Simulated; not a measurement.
# O on the 1x1 (0001) surface of hexagonal WC (cut with top plane W), one in a 3x3 cell, started at the site 'top W'

Host crystal: hexagonal WC, a metal or without a clear band gap (PBE).

Calculation: PBE (plane waves to 420 eV, PAW).

Set-up: 64 atoms, 8.4 Å thick at the start under the adsorbate (thin: gaps and levels are the slab's own); mesh 4x4x1; 0.1 eV smearing; dipole correction on; 27 atoms held, the rest relaxed; held to the start's symmetry, so lower structures may exist; spin-polarised, no spin-orbit, no U, no dispersion correction. The starting moment vanished. At the end it is bonded to W. In PBE it is, or lies within 0.03 eV of, the lowest of the starts that converged.

The adsorption energy against ½ O2(g) is -2.27 eV. The work function of the top face is 5.36 eV and the change of the work function comes out as 0.46 eV. The change of the step from the bottom to the top vacuum level, against the clean slab comes out as 0.46 eV and the energy released by relaxation comes out as 2.45 eV. The height of the binding atom over the mean of the host atoms within 0.3 Å of the top one comes out as 3.726 bohr, the magnetic moment of the cell is 0.00 μB and the nearest host atoms of the binding atom is W at 1.76 Å, W at 3.56 Å, W at 3.56 Å. The largest move of a host atom is 0.23 Å and the cost is very roughly 2.2 core-hours.

A negative adsorption energy means that the adsorbate is more stable on the surface than in its reference.
